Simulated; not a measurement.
**BAs, response to strain**

Base system: BAs in the zinc blende structure (space group F-43m, No. 216; a = 4.784 Å). Axes: x, y, z lie along the cube axes.

Strains are applied to the cell and any free atomic positions relax.

All numbers come from r2SCAN, PAW, 500 eV (scalar-relativistic without spin-orbit coupling).

Candidates:
(a) uniaxial strain ε_zz = −0.50 %
(b) uniaxial strain ε_zz = −1.00 %
(c) uniaxial strain ε_zz = −2.50 %

Notes on the quantities. energy relative to the base: free energy F.

Order them by energy relative to the base, lowest first.

(a) uniaxial strain ε_zz = −0.50 % (+0.3 meV/atom), (b) uniaxial strain ε_zz = −1.00 % (+1.2 meV/atom), (c) uniaxial strain ε_zz = −2.50 % (+7.9 meV/atom)

No phonon test of stability was made.
